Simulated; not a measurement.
**PBE against PBEsol: ZnSe, uniaxial stress, 2 GPa tension along x**

The parent structure is ZnSe in the zinc blende structure (space group F-43m, No. 216; a = 5.7330 Å). Axes: x, y, z lie along the cube axes.

(Cell as relaxed with PBE.)

Levels (PAW, earlier PAW set): PBE (420 eV, no spin-orbit coupling); PBEsol (420 eV, no spin-orbit coupling).

Each level relaxes its own structure.

| base | PBE | PBEsol |
|---|---|---|
| volume per atom | 23.55 Å³ | 22.35 Å³ |
| lattice parameter a | 5.733 Å | 5.634 Å |
| band gap | 1.15 eV | 1.23 eV |

Perturbation: uniaxial stress, 2 GPa tension along x; all other stress components relax to zero.

```json
[
 {"quantity": "shift of the gap caused by the change", "PBE": "-0.12 eV", "PBEsol": "?"},
 {"quantity": "band gap", "PBE": "1.03 eV", "PBEsol": "?"},
 {"quantity": "shortest interatomic distance", "PBE": "2.493 Å", "PBEsol": "?"}
]
```

### Question
Given the PBE results, estimate those of PBEsol.

### Answer

- shift of the gap caused by the change, PBEsol: -0.12 eV
- band gap, PBEsol: 1.12 eV
- shortest interatomic distance, PBEsol: 2.449 Å

PBE's band gap lies 0.09 eV below PBEsol's; PBE's shortest interatomic distance lies 0.0446 Å above PBEsol's (1.8 %); the two agree on the shift of the gap caused by the change. Neither level is exact; PBEsol is the comparison here, not a measurement.

Load acts through the strain it causes; cell and atoms are relaxed under it. Beyond what the load breaks, stability against distortions was not tested.
